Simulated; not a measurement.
SrO (rock salt), {110} plane, cut in the gap of 1.84 Å between OSr and OSr layers, slip along 1/2<110>. One fault in a tilted periodic cell of 8 layers (14.694 Å high, held); atoms relax along the normal alone, which with the held height raises the peaks somewhat. Slip vector 3.674 Å long. k-points: Γ-centred 5×7×2 mesh; occupations: Fermi-Dirac, 0.050 eV; spin polarisation not allowed. Scalar-relativistic, no spin-orbit coupling.

Predict the shape of the fault-energy line (peak, inner minima, steepest slope) from PBE.


highest fault energy on the line: 621 mJ/m² at 0.50 of the slip
inner minima (faults that can rest on this line): none on the points computed
steepest rise (ideal shear stress of rigid slip, from neighbouring points): 5.7 GPa
pressure of the held cell at the peak: 3.08 GPa
(fraction of slip, γ (mJ/m²)): (0.000, 0); (0.083, 97); (0.167, 271); (0.250, 423); (0.333, 533); (0.417, 599); (0.500, 621); (0.583, 599); (0.667, 533); (0.750, 423); (0.833, 271); (0.917, 97)
